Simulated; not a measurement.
Start of a relaxation of (MgO)1/(TiN)5 rock salt (001) superlattice on MgO:

```
CELL_PARAMETERS angstrom
      3.00776     0.00000     0.00000
      0.00000     3.00776     0.00000
      0.00000     0.00000    12.76083
ATOMIC_POSITIONS crystal
  Mg 0.00000 0.00000 0.00000
  O  0.50000 0.50000 0.00000
  Ti 0.50000 0.50000 0.16667
  N  0.00000 0.00000 0.16667
  Ti 0.00000 0.00000 0.33333
  N  0.50000 0.50000 0.33333
  Ti 0.50000 0.50000 0.50000
  N  0.00000 0.00000 0.50000
  Ti 0.00000 0.00000 0.66667
  N  0.50000 0.50000 0.66667
  Ti 0.50000 0.50000 0.83333
  N  0.00000 0.00000 0.83333
```

Level of theory: PBE (plane waves to 420 eV, PAW). Scalar-relativistic, without spin–orbit coupling; the runs are not spin-polarised. Its k-point mesh 12×12×3, Fermi–Dirac width 0.05 eV.

Held fixed: cell quantities a, b, angles; free forces relaxed under 0.02 eV/Å.

### Question
What does it relax into, and how much energy is released?

### Answer
The energy falls by 0.210 eV, and the end has space group P4/mmm, which the start had and the run cannot lower.

```
CELL_PARAMETERS angstrom
      3.00776     0.00000     0.00000
      0.00000     3.00776     0.00000
      0.00000     0.00000    12.89049
ATOMIC_POSITIONS crystal
  Mg 0.00000 0.00000 0.00000
  O  0.50000 0.50000 0.00000
  Ti 0.50000 0.50000 0.17660
  N  0.00000 0.00000 0.16802
  Ti 0.00000 0.00000 0.33456
  N  0.50000 0.50000 0.33599
  Ti 0.50000 0.50000 0.50000
  N  0.00000 0.00000 0.50000
  Ti 0.00000 0.00000 0.66544
  N  0.50000 0.50000 0.66401
  Ti 0.50000 0.50000 0.82340
  N  0.00000 0.00000 0.83198
```
